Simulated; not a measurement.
## The (111) surface of cubic BaHfO3 in its 1x1 cell (cut with top plane Hf, bottom plane Hf), relaxed from an ideal cut (the real face may reconstruct), outermost plane spacing 1.21 Å in the ideal cut (one of several cuts of this face), with 1 Hf a cell over the bulk's ratio

All values below come from r2SCAN, at the PBE geometry (plane waves to 500 eV, PAW).

Model: 26-atom slab, Ba5Hf6O15, 12.1 Å thick at the start, 5x5x1 mesh, Fermi-Dirac 0.025 eV, dipole correction, single point; on the structure that PBE left under its start's symmetry; no spin (no spin-polarised run to compare, though such a face may carry moments), no spin-orbit, no U. The slab shows no gap on its mesh.

```json
{
 "work_function_of_the_top_face": "4.32 eV",
 "ionisation potential (bulk valence edge below the top vacuum level)": "9.00 eV",
 "cost": "about 4 core-minutes (a rough figure)"
}
```
